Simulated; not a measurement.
**H on the 1x1 (110) surface of IrAl (cut with top plane Al + Ir), one in a 2x2 cell, started at the site 'bridge Ir-Ir (span 3.0 Å)'**

Host crystal: IrAl, a metal or without a clear band gap (PBE).

Computed with r2SCAN, at the PBE geometry (plane waves to 500 eV, PAW).

Set-up: 33 atoms, 6.6 Å thick at the start under the adsorbate (thin: gaps and levels are the slab's own); mesh 5x4x1; 0.1 eV smearing; dipole correction on; single point; on the structure that PBE left under its start's symmetry; no spin, no spin-orbit, no U, no dispersion correction. At the end it is bonded to 2 Ir. In PBE it is, or lies within 0.03 eV of, the lowest of the starts that converged; the order may differ at this level.

```yaml
adsorption energy against ½ H2(g) at the same level: -0.46 eV
work_function_of_the_top_face: 5.09 eV
change_of_the_work_function: -0.028 eV
change_of_the_step_from_the_bottom_to_the_top_vacuum_level_against_the_clean_slab: -0.031 eV
height of the binding atom over the mean of the host atoms within 0.3 Å of the top one: 1.022 Å
nearest_host_atoms_of_the_binding_atom: Ir at 1.83 Å, Ir at 1.83 Å, Al at 2.40 Å
caution: the clean host was not checked against rearrangement in a larger or rattled cell
cost: about 7 core-minutes (a rough figure)
```

A negative adsorption energy means that the adsorbate is more stable on the surface than in its reference.
